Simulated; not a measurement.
Consider this model of amorphous Nb24P24. The frame is taken from the quench, at a set temperature of 300 K (mean kinetic temperature of the stretch 357 K), run with the CHGNet potential and a short-range wall. The volume is set by the preparation, not predicted. It is a model cell: composition and starting density were chosen by hand, and all elements were melted together. Levels lie close to the Fermi energy in this frame, and no moments were tried. The stretch lasted under a few ps.

```
CELL_PARAMETERS angstrom
      9.00234     0.00000     0.00000
      0.00000     9.00234     0.00000
      0.00000     0.00000     9.00234
ATOMIC_POSITIONS crystal
  Nb 0.52649 0.76782 0.83683
  Nb 0.14906 0.21879 0.45575
  Nb 0.68667 0.22231 0.73467
  Nb 0.66151 0.78534 0.14381
  Nb 0.32236 0.50847 0.46899
  Nb 0.18271 0.69983 0.20950
  Nb 0.30455 0.87500 0.48865
  Nb 0.44818 0.07381 0.88326
  Nb 0.02802 0.67304 0.91125
  Nb 0.63902 0.15032 0.18687
  Nb 0.23704 0.06110 0.18339
  Nb 0.60779 0.70371 0.53170
  Nb 0.02172 0.71298 0.57280
  Nb 0.16504 0.96047 0.78154
  Nb 0.44760 0.44236 0.79143
  Nb 0.46097 0.15294 0.48249
  Nb 0.11477 0.42505 0.75872
  Nb 0.63012 0.48926 0.27916
  Nb 0.93757 0.17256 0.97652
  Nb 0.77382 0.96388 0.42219
  Nb 0.85913 0.92516 0.76508
  Nb 0.85682 0.45148 0.57186
  Nb 0.77606 0.46844 0.93856
  Nb 0.11200 0.38787 0.13773
  P  0.26746 0.54777 0.98824
  P  0.30481 0.84276 0.00261
  P  0.78888 0.65929 0.74678
  P  0.36921 0.30698 0.25826
  P  0.69718 0.98159 0.97027
  P  0.51882 0.56012 0.02868
  P  0.05482 0.90684 0.32612
  P  0.03271 0.98566 0.56262
  P  0.27370 0.67130 0.69659
  P  0.58680 0.96895 0.64968
  P  0.06176 0.48823 0.39021
  P  0.84519 0.34256 0.17803
  P  0.89313 0.60364 0.15119
  P  0.96075 0.21155 0.70849
  P  0.21294 0.20497 0.93690
  P  0.81087 0.69043 0.36001
  P  0.43269 0.68961 0.31359
  P  0.29904 0.22062 0.68594
  P  0.73165 0.24127 0.43988
  P  0.02374 0.90587 0.02074
  P  0.57991 0.40758 0.53967
  P  0.48212 0.95110 0.28091
  P  0.56919 0.31084 0.97922
  P  0.95858 0.12932 0.25890
```

The numbers are results of PBE, scalar-relativistic without spin-orbit coupling (plane waves to 420 eV, PAW), not measurements. Sampling: one k-point at (1/4, 1/4, 1/4); Fermi-Dirac width 0.1 eV; no spin polarisation. One k-point is coarse where levels lie close to the Fermi energy, as here: forces can move by some tenths of an eV/Å on a denser mesh.

**Question.** What static pressure (without the ions' kinetic part) does the frame have on this sampling and cutoff?

**Answer.** 9.61 GPa

**Question.** Give the DFT forces beside those of the CHGNet potential, and the mean absolute difference of the components.

**Answer.** 
```
atom     Fx     Fy     Fz  Fx CHGNet  Fy CHGNet  Fz CHGNet
----  -----  -----  -----  ---------  ---------  ---------
Nb1    0.38   0.16   0.15      -0.19      -0.11       0.01
Nb2   -1.38   0.86   0.43      -0.72       0.45      -0.03
Nb3    1.01  -0.21  -1.29       0.34      -0.62      -0.23
Nb4   -0.57  -0.71   1.33      -0.43      -0.68       0.58
Nb5   -0.11  -1.63   0.25      -0.11      -0.58       0.50
Nb6   -0.93   0.16   0.56      -1.01       0.14       0.51
Nb7   -0.22  -0.14  -0.10      -0.27      -0.37       0.16
Nb8   -0.53   0.66   0.46      -0.15       0.27       0.13
Nb9   -0.16  -0.18  -0.45       0.34      -0.56      -0.20
Nb10  -0.82  -0.11  -0.53      -0.12       0.34      -0.25
Nb11   0.30  -0.16  -0.31       0.41      -0.05      -0.83
Nb12  -0.44  -0.23   1.03      -0.46      -0.06       0.50
Nb13  -0.34  -1.11  -1.45       0.30      -0.05      -0.77
Nb14   1.59  -0.10   1.97       1.64       0.02       1.19
Nb15  -0.73   1.29  -2.35      -1.01       0.62      -2.11
Nb16   0.57   0.23  -1.06       0.60       0.24      -0.62
Nb17   1.38  -0.14   0.69       1.38      -0.19       0.37
Nb18  -0.27  -0.63  -0.51      -0.14      -0.95      -0.30
Nb19   0.34  -1.34   0.13      -0.17      -0.83       0.31
Nb20   1.10  -0.09   0.34       0.23       0.32       0.20
Nb21  -0.72  -0.19  -0.44      -1.00       0.16      -0.31
Nb22  -0.15  -0.94  -0.21      -0.35      -0.46      -0.27
Nb23   0.71   0.24   0.23       0.44       0.28      -0.23
Nb24   0.22  -0.77   0.44       0.37      -0.29      -0.20
P25   -0.94  -1.00   0.12       0.03      -0.04      -0.77
P26    1.06   0.85  -0.55       0.04       0.24      -0.26
P27    0.17   0.04  -0.30       0.17       0.23      -0.12
P28   -0.51  -0.11  -0.02       0.00      -0.41       0.27
P29    0.04   1.14  -0.07      -0.07       0.88      -0.15
P30    0.76   1.14   0.89       0.58       0.40       0.55
P31    0.46  -1.38   0.23       0.23      -0.40       0.85
P32   -1.23   1.33  -1.74      -0.68       0.28      -1.45
P33    0.52   0.53   0.21      -0.05       0.30       0.12
P34   -0.17  -0.50  -0.54       0.12      -0.53      -0.31
P35    0.76  -0.21   0.95       0.33       0.10       0.79
P36    0.01   0.39  -0.33      -0.26       0.22      -0.22
P37    0.91   0.67  -0.48       0.47       0.32      -0.84
P38   -0.95   0.19  -0.91      -0.62      -0.31      -0.99
P39   -0.56   0.45   0.76      -0.25       0.56       0.33
P40    0.84   0.26   0.57       0.69       0.20       0.97
P41    0.17   0.96  -1.22       0.44       0.92      -0.60
P42   -0.40   0.40   0.49      -0.32       0.28       0.82
P43    0.36  -0.37   0.00      -0.01      -0.32       0.03
P44   -0.50   0.84  -0.11       0.16       1.27       0.47
P45   -1.00   1.20   2.08      -0.45       0.65       1.08
P46    0.40   0.15   0.52      -0.17      -0.59       0.66
P47   -0.55  -2.12   0.02      -0.18      -1.40       0.82
P48    0.11   0.23   0.13      -0.10       0.11      -0.18
```
(forces in eV/Å)
Mean absolute difference 0.365 eV/Å against an r.m.s. DFT component of 0.77 eV/Å.
